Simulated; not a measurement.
Take ZrN in the rock salt structure (space group Fm-3m, No. 225; a = 4.596 Å; relaxed with 0.1 eV smearing) as the base. Axes: x, y, z lie along the cube axes.

Level of theory: PBE (plane waves to 420 eV, PAW, spin-orbit coupling left out), earlier PAW set.

A first run, uniaxial strain ε_xx = −1.83 %, gives secant values C11 ≈ 590 GPa and C12 ≈ 110 GPa from its stress. A second run applies biaxial strain +1.17 %, plane normal [001], relaxed out of plane.

### Question
What does linear elasticity predict for −ε⊥/ε∥ in the second run, and what does the run give?

### Answer
Linear elasticity: 2 C12/C11 = 0.37. The run gives 0.41; any difference comes from nonlinear terms at these strains and numerical noise.

Stability against distortions was not tested. The final runs are not spin-polarised.

The program is a code for electronic structure.
